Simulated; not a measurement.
Functionals compared on the (111) surface of beta Mo2N in its 1x1 cell (cut with top plane 2 Mo + N, bottom plane 2 Mo + N), the outermost plane buckled by 0.06 Å in the ideal cut, in the program (plane waves, PAW). The structure was relaxed with PBE; the other rows are single points on it. Cutoff 420 eV (500 eV for r2SCAN).

Model: 45-atom slab, Mo30N15, 9.9 Å thick at the start (thin: gaps and levels are the slab's own), 7x5x1 mesh, Fermi-Dirac 0.1 eV, dipole correction, all atoms relaxed; held to the start's symmetry, so lower structures may exist; no spin, no spin-orbit, no U. These notes are the PBE run's.

| functional | work function of the top face (eV) | rough cost of the single point |
|---|---|---|
| PBE | 4.43 | – |
| LDA | 4.74 | very roughly 17 core-minutes |
| PBEsol | 4.52 | very roughly 16 core-minutes |
| RPBE | 4.28 | around 17 core-minutes (rough) |
| r2SCAN | 4.44 | roughly 30 core-minutes |

The program is an electronic-structure code.
